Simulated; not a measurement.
Start from ZrN in the rock salt structure (space group Fm-3m, No. 225; a = 4.586 Å; relaxed with 0.1 eV smearing).

Level of theory: r2SCAN/PAW, no spin-orbit coupling.

Base values:

| Item | Result |
|---|---|
| Pressure | 0.0 GPa |

One thing is altered: the cell is scaled by 0.9413 in all directions, atoms relaxed at fixed cell.

What does the calculation give for the energy relative to the base and pressure after the change?

The energy increases by 0.372 eV/atom; the pressure goes from zero to 69.8 GPa.

The cells carry an imposed strain or load. Whether these cells are dynamically stable was not tested. The final runs are not spin-polarised. An odd electron count without spin: ZrN.
